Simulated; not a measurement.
## A computed series for InAs: response to strain

Base system: InAs in the zinc blende structure (space group F-43m, No. 216; a = 6.1863 Å). Axes: x, y, z lie along the cube axes.

Strains are applied to the cell and any free atomic positions relax; under biaxial strain the out-of-plane vector relaxes too.

The values are results of DFT with PBE, PAW potentials and a 420 eV plane-wave cutoff, spin-orbit coupling left out, not measurements.

Notes on the quantities. energy relative to the base: free energy F; pressure: mean of the normal stresses, compression positive.

```csv
case,energy relative to the base,pressure,shortest interatomic distance
base,0 meV/atom,0.0 GPa,2.679 Å
"biaxial strain −2.50 %, plane normal [111], relaxed out of plane",+13 meV/atom,1.9 GPa,2.640 Å
"biaxial strain −1.67 %, plane normal [111], relaxed out of plane",+5.6 meV/atom,1.2 GPa,2.653 Å
"biaxial strain −1.25 %, plane normal [111], relaxed out of plane",+3.1 meV/atom,0.9 GPa,2.659 Å
"biaxial strain −0.83 %, plane normal [111], relaxed out of plane",+1.4 meV/atom,0.6 GPa,2.666 Å
"biaxial strain +0.42 %, plane normal [111], relaxed out of plane",+0.3 meV/atom,-0.3 GPa,2.680 Å
"biaxial strain +0.83 %, plane normal [111], relaxed out of plane",+1.3 meV/atom,-0.6 GPa,2.681 Å
"biaxial strain +1.25 %, plane normal [111], relaxed out of plane",+2.9 meV/atom,-0.8 GPa,2.681 Å
"biaxial strain +2.08 %, plane normal [111], relaxed out of plane",+7.9 meV/atom,-1.3 GPa,2.683 Å
"biaxial strain +2.50 %, plane normal [111], relaxed out of plane",+11 meV/atom,-1.6 GPa,2.683 Å
```

The mesh was chosen for an insulator and is coarse for the gapless case. Whether these cells are dynamically stable was not tested. The final runs are not spin-polarised.
